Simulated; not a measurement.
Cr2GeC (space group P6_3/mmc, No. 194; non-magnetic; a structure from a computed database, its cell and atoms relaxed here with PBEsol, its experimental status unchecked)

```yaml
crystal:
  lattice:
    - [2.89859, 0.00000, 0.00000]
    - [-1.44930, 2.51026, 0.00000]
    - [0.00000, 0.00000, 11.89152]
  atoms:
    - { symbol: Cr, position: [0.66667, 0.33333, 0.58560] }
    - { symbol: Cr, position: [0.33333, 0.66667, 0.41440] }
    - { symbol: Cr, position: [0.33333, 0.66667, 0.08560] }
    - { symbol: Cr, position: [0.66667, 0.33333, 0.91440] }
    - { symbol: Ge, position: [0.66667, 0.33333, 0.25000] }
    - { symbol: Ge, position: [0.33333, 0.66667, 0.75000] }
    - { symbol: C, position: [0.00000, 0.00000, 0.50000] }
    - { symbol: C, position: [0.00000, 0.00000, 0.00000] }
```

Calculations: plane-wave PAW DFT at the PBEsol level (unnamed code 420 eV), no spin-orbit coupling. Γ-centred 18×18×4 mesh, Fermi–Dirac width 0.05 eV.

```yaml
volume_per_atom: 10.82 Å³
density: 7.24 g/cm³
band_gap: zero
total_energy: -2799.807 eV/atom (σ→0; compares only within this code and set-up)
```

Whether these cells are dynamically stable was not tested. The relaxation started from parallel moments on Cr, which were not kept; no antiferromagnetic start is included. All final runs are without spin polarisation.
